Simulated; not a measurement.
## Cu: energy against strain

Cu (fcc, Fm-3m, 11.957 Å³/atom and stress up to 0.01 GPa in the relaxed cell) under an equal strain ε in the (111) plane with the normal axis free, as in a coherent film. PBE in a plane-wave DFT program (PAW, default set), 420 eV, 31×31×31 Γ-centred mesh, Fermi-Dirac smearing 0.10 eV.

Here s stands for strain and y for E less E0.

```
strain (%)  E less E0 (meV/atom)
----------  --------------------
-1.25                       3.23
-0.83                       1.39
-0.42                       0.34
0.00                        0.00
0.42                        0.36
0.83                        1.34
1.25                        2.96
2.50                           ?
```

**Question.** Using a parabola, estimate the missing y at s = 2.50 from the other rows, showing the fit.

**Answer.** Least squares gives y = 0.000 - 0.0763·s + 1.9806·s². Residuals (row less fit): 0.040, -0.038, -0.041, 0.000, 0.043, 0.039, -0.039; standard error 0.049 (degrees of freedom: 4). The quadratic coefficient over the volume, 1.9806 meV × 10⁴ × 0.1602 / 11.957 Å³, is the biaxial elastic modulus of this plane = about 270 GPa. At the withheld row, y = 0.000 - 0.0763 × 2.50 + 1.9806 × 2.50² = 12.188 meV/atom. The calculation gives 11.17 meV/atom, 1.018 meV/atom below the prediction (9.1 % of the range of y in the table). The row lies outside the fitted rows, so this is an extrapolation. From the scatter of the fitted rows alone, a prediction at this place has a standard error of 0.188 meV/atom, so the miss is 5.4 times that.

A polynomial of degree 3 through the 12 other runs of the series gives 11.11 there, so most of the miss is curvature that the fit leaves out. In a metal these values are sensitive to mesh and smearing; energies are taken to zero smearing, stresses follow the free energy. Rows are the converged runs of the series near zero and its far end; series whose fitted rows scatter by over a few per cent of the range, as at a crossing or softening among them, aren't shown in this form, nor equations of state whose B0' disagrees with the runs' pressures. Most that stay on the fit to the last digits aren't either.
